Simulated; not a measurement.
The reference is RhSi (space group P2_13, No. 198; a = 4.718 Å; a cell from a computed database, its experimental status unchecked). Axes: x, y, z lie along the cube axes.

(Cell as relaxed with PBE.)

Levels (PAW, earlier PAW set): PBE (420 eV, no SOC); PBEsol (420 eV, no spin-orbit coupling).

Each level relaxes its own structure.

```tsv
base	PBE	PBEsol
volume per atom	13.13 Å³	12.75 Å³
lattice parameter a	8.916 bohr	8.830 bohr
band gap	zero	zero
```

Modification: tensile biaxial strain of 2.10 % in the plane normal to [001], as in epitaxy on a mismatched substrate; the out-of-plane cell vector and the atoms relax.

| quantity | PBE | PBEsol |
|---|---|---|
| volume per atom | 13.40 Å³ | [?] |
| energy relative to the base (free energy F) | +10 meV/atom | [?] |

Task: What does PBEsol give?

Result: 
- volume per atom, PBEsol: 13.02 Å³
- energy relative to the base (free energy F), PBEsol: +11 meV/atom

PBE's volume per atom lies 0.38 Å³ above PBEsol's (2.9 %); PBE's energy relative to the base lies 1.3 meV/atom below PBEsol's. Neither level is exact; PBEsol is the comparison here, not a measurement.

Without a gap, meshes like the base's 10×10×10 leave anisotropic stresses uncertain by several tenths of a GPa, and small strain energies with them. Stability against distortions was not tested. The final runs are not spin-polarised.
